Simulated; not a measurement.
System: interstitial O in 2H silicon carbide (neutral cell). The step: several atoms move together, O the farthest; the atom moves 1.18 Å along (0.08, 0.24, -0.19) of the unit cell; the moving atom starts with neighbours C at 1.43; Si at 1.61, Si at 2.09 Å and ends with C at 1.42; Si at 1.64, Si at 1.95 Å. A PBE band (plane-wave PAW, the Γ point alone, 72 host sites, 47 SCF runs with any check of the saddle's order, static, no finite-size correction) gives a forward barrier of 0.90 eV. The saddle point's order was not checked, and it lies on a symmetry element of the cell, where a band can be held. The host's phase is taken as given; its stability against other phases was not computed. The charge state is imposed; whether it is stable for some Fermi level was not computed. Sites that were not tried may lie lower. The start lies 0.36 eV above the lowest site run (PBE). The order of the sites in energy changes with the mesh.

Single points at the band's start and saddle point can refine it. Rough cost of one point, in units of the band's mean SCF on the same machine:

```
Level                                                     Cost of one point
--------------------------------------------------------  -----------------
PBE, a 2×2×2 k-point mesh shifted by half a step along c            about 6
r2SCAN at 500 eV, the Γ point alone                                 about 4
```

**Question.** Which of these move the barrier by more than 0.1 eV, and how far does each move it?

**Answer.** PBE, a 2×2×2 k-point mesh shifted by half a step along c: -0.14 eV; r2SCAN at 500 eV, the Γ point alone: 0.00 eV. Each functional is compared with PBE at the same k-points.

The program is an electronic-structure code.
